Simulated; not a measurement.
The parent structure is CsI in the CsCl type structure (space group Pm-3m, No. 221; a = 4.667 Å).

Computed with PBE, no spin-orbit coupling.

One change was made to it. Results:

```tsv
quantity	base	after
volume per atom	50.82 Å³	19.32 Å³
band gap	3.69 eV	zero
```

Which change produced these results?
A) pressure 30 GPa
B) pressure 100 GPa
C) pressure 15 GPa

B, pressure 100 GPa. For comparison, the band gap in the other runs: pressure 15 GPa gives 3.03 eV; pressure 30 GPa gives 2.09 eV.

A case with no gap was solved on a k-mesh chosen for an insulator, which is coarse for it. With I present, leaving out spin-orbit coupling can change the band edges. Load acts through the strain it causes; cell and atoms are relaxed under it. No phonon test of stability was made. Competing high-pressure phases were not computed. The final runs are not spin-polarised. A zero or small gap of CsI under pressure 100 GPa can be the functional's error rather than a property of the material.
